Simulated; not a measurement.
# A computed series for Ta2N: element substitutions

The parent structure is Ta2N in the anti-CdI2 type structure (space group P-3m1, No. 164).

```
Ta2N
1.0
    3.06666     0.00000     0.00000
   -1.53333     2.65580     0.00000
    0.00000     0.00000     4.88450
N Ta
1 2
Cartesian
  0.00000   0.00000   0.00000
  0.00000   1.77054   1.25560
  1.53333   0.88527   3.62890
```

Each row replaces one element on all its sites; cell and atoms are relaxed.

All numbers come from Kohn–Sham DFT with the r2SCAN+rVV10 functional, run with PAW and 500 eV plane waves, without spin-orbit coupling.

```csv
case,density,c/a ratio,shortest interatomic distance
base,15.69 g/cm³,1.593,2.171 Å
N → F,12.79 g/cm³,1.775,2.605 Å
N → Bi,?,?,?
N → Sb,13.22 g/cm³,1.852,2.741 Å
```

Complete the table.


- N → Bi, density: 14.74 g/cm³
- N → Bi, c/a ratio: 1.962
- N → Bi, shortest interatomic distance: 2.709 Å

Other magnetic orders, which the real material may have, were not ruled out. Whether these cells are dynamically stable was not tested. As relaxed here, Ta2F, Ta2Bi and Ta2Sb are hypothetical phases. No Hubbard U is applied. Spin-polarised in the final run: Ta2F; the other runs are not. An odd electron count without spin: Ta2N, Ta2Bi and Ta2Sb. All three substituted cells keep the space group P-3m1 but have a much larger c/a ratio than Ta2N, most of all Ta2Bi. Their shortest distance is Ta–Ta, while in Ta2N it is Ta–N, so their bonding differs from the parent's.
